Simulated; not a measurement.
Consider interstitial N in fcc Cu, neutral cell. Calculation: PBE, PAW (plane waves to 420 eV).

Input file:

Input:
```yaml
crystal:
  lattice:
    - [7.26, 0.0, 0.0]
    - [0.0, 7.26, 0.0]
    - [0.0, 0.0, 7.26]
  atoms:
    - { symbol: Cu, position: [-0.0034815, -0.0034675, -0.002275] }
    - { symbol: Cu, position: [-0.0033655, -0.004615, 0.5036455] }
    - { symbol: Cu, position: [-0.0029839, 0.5038886, -0.0043917] }
    - { symbol: Cu, position: [-0.004896, 0.5030875, 0.505067] }
    - { symbol: Cu, position: [0.5031525, -0.0038211, -0.0031638] }
    - { symbol: Cu, position: [0.5030865, -0.0040798, 0.5048201] }
    - { symbol: Cu, position: [0.5033417, 0.5043636, -0.0024521] }
    - { symbol: Cu, position: [0.5045493, 0.5027252, 0.5041441] }
    - { symbol: Cu, position: [-0.011985, 0.250777, 0.2457584] }
    - { symbol: Cu, position: [-0.003182, 0.2500468, 0.7513751] }
    - { symbol: Cu, position: [-0.0028786, 0.7498196, 0.2505628] }
    - { symbol: Cu, position: [0.0002573, 0.7496397, 0.7505222] }
    - { symbol: Cu, position: [0.5107628, 0.2501253, 0.2564955] }
    - { symbol: Cu, position: [0.5028682, 0.2489838, 0.7498447] }
    - { symbol: Cu, position: [0.5031157, 0.7487683, 0.2506962] }
    - { symbol: Cu, position: [0.4993442, 0.7505092, 0.7508555] }
    - { symbol: Cu, position: [0.2617486, -0.0097544, 0.2537541] }
    - { symbol: Cu, position: [0.2484912, -0.0023162, 0.749916] }
    - { symbol: Cu, position: [0.2421853, 0.5163055, 0.2535526] }
    - { symbol: Cu, position: [0.2513418, 0.5014246, 0.7492597] }
    - { symbol: Cu, position: [0.7487977, -0.0027737, 0.2512799] }
    - { symbol: Cu, position: [0.7507014, -0.0008178, 0.7507894] }
    - { symbol: Cu, position: [0.750747, 0.5027739, 0.2501561] }
    - { symbol: Cu, position: [0.7488246, 0.5007006, 0.7517237] }
    - { symbol: Cu, position: [0.257184, 0.2472173, -0.0065833] }
    - { symbol: Cu, position: [0.2418987, 0.2463087, 0.520048] }
    - { symbol: Cu, position: [0.2496881, 0.7497332, -0.0012647] }
    - { symbol: Cu, position: [0.2501333, 0.7482026, 0.5021294] }
    - { symbol: Cu, position: [0.7485878, 0.2499762, -0.0010104] }
    - { symbol: Cu, position: [0.7506473, 0.2493175, 0.5029147] }
    - { symbol: Cu, position: [0.7502968, 0.750863, -0.0007974] }
    - { symbol: Cu, position: [0.7496456, 0.7499127, 0.5025519] }
    - { symbol: N, position: [0.2488554, 0.244674, 0.2408741] }
  symmetry: { detect: false }
basis:
  ecutwfc: 420
  ecutrho_ratio: 4
  xc_grid: 2
kpoints:
  mp_grid: { grid: [2, 2, 2], shift: [0.5, 0.5, 0.5] }
hamiltonian:
  xc: pbe
  dispersion: none
  pseudopotentials: { kind: paw }
scf:
  occupations: { method: fermi_dirac, width: 0.1 }
  n_extra_bands: 44
  lower_state_search: "off"
relax:
  f_tol: 0.025
  max_steps: 70
  adjacent_minimum: "off"
  escape_saddle: false
output:
  forces: true
```

Output (shortened: later set-up and iteration lines, positions, band rows cut):

```
Relaxation: its limit of steps is 70 (relax.max_steps)
WARN dft: RAYON_NUM_THREADS=4 ignored (pool sized by the plan → 4); use --threads N
Pseudopotentials: kind: paw
Pseudopotential: Cu, paw, valence charge 19
Pseudopotential: N, paw, valence charge 5
Functional definition: PBE
Crystal: 33 atoms, lattice volume = 382.657 Å³
Basis set: ecut = 420 eV, 7497 PW (Γ), exchange–correlation on 100×100×100 points (8 copies of the dense FFT grid, shifted against one another)
Bands: 351, of which v1, the nominal top of the filled ones, is band 307 counted from 1 (306 counted from 0)
Symmetry: 1 space group operations
k-points: 4 of 8 (time reversal used)
Initial density: superposition of atomic densities (neutral atoms: chi_scale 0, normalization atom), corrected by the library's trained network
Initial wavefunctions: pseudopotential atomic-orbital guess
Eigensolver: davidson
Functional: x = pbe(κ = 0.804, μ = 0.2195149727645171), c = pbe(β = 0.06672455060314922)
SCF iter   1: F=—  HF=-212386.339515 eV  |F-HF|=—  |Δ(HF+E_count)|=         —  Δρ=3.38e-3  dr2=4.36e-2  ethr=1.77e-3  ⟨swp⟩=4.0  Hψ=3954  notcnv=0  defer=79
all-band conjugate gradients solve this SCF's bands
preconditioner: auto → Kerker (q_TF=auto, 2.951 Å⁻¹)
SCF iter   2: F=—  HF=-212386.339616 eV  |F-HF|=—  |Δ(HF+E_count)|=   1.01e-4  Δρ=1.29e-3  dr2=8.75e-3  ethr=7.11e-6  ⟨swp⟩=2.0  Hψ=2356  notcnv=0  defer=112
SCF iter   3: F=—  HF=-212386.337618 eV  |F-HF|=—  |Δ(HF+E_count)|=   2.00e-3  Δρ=8.22e-4  dr2=3.88e-3  ethr=1.43e-6  ⟨swp⟩=2.0  Hψ=1990  notcnv=0  defer=112
SCF iter   4: F=—  HF=-212386.337143 eV  |F-HF|=—  |Δ(HF+E_count)|=   4.74e-4  Δρ=2.12e-4  dr2=4.06e-4  ethr=6.33e-7  ⟨swp⟩=2.0  Hψ=1861  notcnv=0  defer=112
SCF iter   5: F=—  HF=-212386.337083 eV  |F-HF|=—  |Δ(HF+E_count)|=   6.01e-5  Δρ=1.55e-4  dr2=8.31e-5  ethr=6.62e-8  ⟨swp⟩=2.0  Hψ=2012  notcnv=0  defer=112
SCF iter   6: F=-212386.337050 eV  HF=-212386.337068 eV  |F-HF|=1.74e-5  |Δ(HF+E_count)|=   1.56e-5  Δρ=6.68e-5  dr2=1.32e-5  ethr=2.55e-9  ⟨swp⟩=3.0  Hψ=5137  notcnv=0
SCF 1 converged in 6 iterations: F = -212386.337050 eV  dr2 = 1.32e-5
relax step   1: F+E_penalty+E_count = -212386.33705028 eV  Δ(F+E_penalty+E_count) = +0.000e0 eV  max|allowed force component| = 1.941e0 eV/Å  Δτ_max = 0.0000 Å  (6 SCF iters, dr2 threshold 1.56e-5 eV, accepted)
density extrapolation: transplant  |δρ|_rms = 7.415e-2 e/Å³  SAD shift = 1.413e-1 e/Å³
SCF 2 converged in 6 iterations: F = -212386.447286 eV  dr2 = 3.44e-6
relax step   2: F+E_penalty+E_count = -212386.44728603 eV  Δ(F+E_penalty+E_count) = -1.102e-1 eV  max|allowed force component| = 1.301e0 eV/Å  Δτ_max = 0.0295 Å  (6 SCF iters, dr2 threshold 1.00e-4 eV, accepted)
density extrapolation: transplant  |δρ|_rms = 7.409e-2 e/Å³  SAD shift = 4.103e-1 e/Å³
SCF 3 converged in 7 iterations: F = -212386.577998 eV  dr2 = 1.85e-5
relax step   3: F+E_penalty+E_count = -212386.57799793 eV  Δ(F+E_penalty+E_count) = -1.307e-1 eV  max|allowed force component| = 2.363e-2 eV/Å  Δτ_max = 0.0811 Å  (7 SCF iters, dr2 threshold 1.00e-4 eV, accepted)
SCF 4 converged in 6 iterations: F = -212386.578010 eV  dr2 = 1.03e-8
relax step   4: F+E_penalty+E_count = -212386.57801049 eV  Δ(F+E_penalty+E_count) = -1.256e-5 eV  max|allowed force component| = 2.400e-2 eV/Å  Δτ_max = 0.0000 Å  (6 SCF iters, accepted)
SCF converged after 6 iterations
Free energy (F): -212386.578010 eV
Harris-Foulkes:  -212386.578010 eV  (|F-HF|=1.03e-8)
Internal energy: -212385.853269 eV  (E = F + TS)
E sigma→0 (E₀):  -212386.215640 eV
Entropy (-TS):   -0.724742 eV (-21.962 meV/atom)
Fermi energy:    16.741125 eV
--- Per-component energies (eV) ---
  E_band       = -11466.322058
  E_kinetic    = 9729.749314
  E_local      = -130051.137371  (includes V_loc(G=0)·N_el)
  E_nonlocal   = 12521.833869
  E_hartree    = 57289.751247
  E_xc         = -2927.754047
  E_vxc        = -3777.352078  (∫ρ·V_xc dr)
  E_paw        = -53334.998505  (= ΣΔE_a)
  E_vpaw       = -14468.927544  (= ΣTr[D̂ρ^β])
  E_aug_tail   = 0.008418  (compensation charges beyond the density's cutoff)
  E_ewald      = -105613.306194
  E_smearing   = -0.724742  (= −TS)
  E_closure    = 0.000000  (closes the sum)
  Σ components = -212386.578010   (vs F -212386.578010, Δ=0.00e0)
  [band-id]    e_kinetic+e_local+e_nonlocal+2·e_hartree+e_vxc+e_vpaw+e_augmentation_tail = -11466.322898   (vs E_band -11466.322058, Δ=-8.39e-4)
--- Forces (eV/Å), atoms counted from 1 ---
  atom   1  Cu     0.00117513     0.00086678     0.00124258
  atom   2  Cu     0.00143076     0.00331521    -0.00079435
  atom   3  Cu     0.00094974    -0.00146540     0.00227282
  atom   4  Cu     0.00275647    -0.00150148    -0.00168890
  atom   5  Cu    -0.00133621     0.00141142     0.00118092
  atom   6  Cu    -0.00198156     0.00235769    -0.00165248
  atom   7  Cu    -0.00114294    -0.00172153     0.00121805
  atom   8  Cu    -0.00283137    -0.00191680    -0.00147626
  atom   9  Cu     0.00771509    -0.00139504    -0.00218874
  atom  10  Cu     0.00242690    -0.00061368     0.00095736
  atom  11  Cu     0.00086409     0.00038029     0.00097470
  atom  12  Cu    -0.00246602    -0.00018344    -0.00057163
  atom  13  Cu    -0.00629337    -0.00296488    -0.00727665
  atom  14  Cu    -0.00087294     0.00111236    -0.00006473
  atom  15  Cu    -0.00019654     0.00088267     0.00029924
  atom  16  Cu     0.00187164    -0.00035369    -0.00088167
  atom  17  Cu    -0.00346120     0.01240202    -0.00665156
  atom  18  Cu     0.00045201     0.00127713     0.00012384
  atom  19  Cu     0.00205001    -0.00535680    -0.00302498
  atom  20  Cu    -0.00080314    -0.00066008     0.00207081
  atom  21  Cu    -0.00082422    -0.00094755     0.00061838
  atom  22  Cu     0.00005932    -0.00138090    -0.00053137
  atom  23  Cu     0.00008825    -0.00036875     0.00144314
  atom  24  Cu     0.00101886     0.00060084    -0.00122280
  atom  25  Cu    -0.00365778    -0.00147653     0.02399649
  atom  26  Cu     0.00241222     0.00043278    -0.00846695
  atom  27  Cu    -0.00013610     0.00026155    -0.00027541
  atom  28  Cu    -0.00028800     0.00083785     0.00076290
  atom  29  Cu    -0.00006945    -0.00018035    -0.00034628
  atom  30  Cu     0.00058174     0.00069456     0.00031371
  atom  31  Cu     0.00014960    -0.00098966    -0.00056329
  atom  32  Cu     0.00054121    -0.00151429     0.00100941
  atom  33  N     -0.00018051    -0.00183916    -0.00078250
  max |Σ_I F_I| component: 2.38e-5 eV/Å
--- Band table ---
  band table: none
--- Relaxed structure (4 steps of the walk, 4 accepted, 0 SCFs on fresh bases) ---
  F+E_penalty+E_count = -212386.57801049 eV   max|allowed force component| = 2.400e-2 eV/Å
```
